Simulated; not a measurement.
```
CELL_PARAMETERS angstrom
      0.00000     3.22190     3.22190
      3.22190     0.00000     3.22190
      3.22190     3.22190     0.00000
ATOMIC_POSITIONS crystal
  Te 0.00000 0.00000 0.00000
  Pb 0.50000 0.50000 0.50000
```

Spin-orbit coupling is not included. Unless called populations, κ holds the coherence term between modes besides the Boltzmann populations.

Estimate the lattice thermal conductivity at 300 K from the phonon Boltzmann equation with three-phonon and isotope scattering, PBEsol functional, plane-wave PAW (third-order constants from a 54-atom supercell out to 6.8 Å, harmonic mesh 6×6×6, k mesh 6×6×6, scattering mesh 13×13×13).

κ = 3.2 W/(m K). The result is for a perfect infinite crystal and omits four-phonon processes.

The PAW data sets were generated under PBE and serve the other functionals too.
